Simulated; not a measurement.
The reference is PbI₂ in the CdI2 type structure (space group P-3m1, No. 164).

```
CELL_PARAMETERS angstrom
      4.55901     0.00000     0.00000
     -2.27951     3.94822     0.00000
      0.00000     0.00000     6.97266
ATOMIC_POSITIONS crystal
  Pb 0.00000 0.00000 0.00000
  I  0.33333 0.66667 0.27094
  I  0.66667 0.33333 0.72906
```

The values are results of an electronic-structure code, PBE-D3(BJ), PAW, cutoff 420 eV, spin-orbit coupling left out, not measurements.

For the base:

The shortest interatomic distance is 3.240 Å. The band gap is 2.18 eV.

It is then changed as follows: the layers are restacked (one layer a cell, next layer shifted by a/√3 the other way, start R-3m; a/√3 is a third of the long diagonal of a hexagonal layer's cell, and shifts in brackets are in units of the in-plane vectors) and relaxed within R-3m. In this stacking the facing iodines of neighbouring layers sit directly on top of each other, and symmetry keeps the layers from sliding off it.

Starting cell:

```yaml
crystal:
  lattice:
    - [-4.55901, 0.00000, 0.00000]
    - [-2.27951, -3.94822, 0.00000]
    - [-2.27951, -1.31607, 6.97266]
  atoms:
    - { symbol: I, position: [0.33333, 0.33333, 0.00000] }
    - { symbol: Pb, position: [0.90969, 0.90969, 0.27094] }
    - { symbol: I, position: [0.48604, 0.48604, 0.54188] }
```

Problem. How does this affect the shortest interatomic distance?

Solution. The shortest interatomic distance is still 3.240 Å.

Problem. What happens to the band gap?

Solution. The band gap increases by 0.124 eV to 2.31 eV.

Problem. Predict the new energy relative to the base.

Solution. The energy goes up by 29 meV/atom.

With I and Pb present, leaving out spin-orbit coupling can change the band edges. No phonon test of stability was made.
